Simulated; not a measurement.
Smallest direct gap on the k points sampled of antifluorite Na2O at several levels of theory

No measured value is used here.

```csv
level (code),value (eV)
LDA,1.89
BLYP,2.16
PBE,1.98
PBEsol,1.92
RPBE,2.12
r²SCAN,2.51
B3LYP (VWN-RPA form),3.81
HSE06,3.37
PBE0,4.07
r²SCAN0,4.41
r²SCANh,3.26
Hartree–Fock,11.09
```

Computed values are for a static lattice.  Values are at the measured cell. Cutoffs and k meshes differ between the levels. The program's density-functional and Hartree–Fock values are scalar-relativistic unless marked +SOC, with PAW data made under PBE.

The program is a first-principles code.
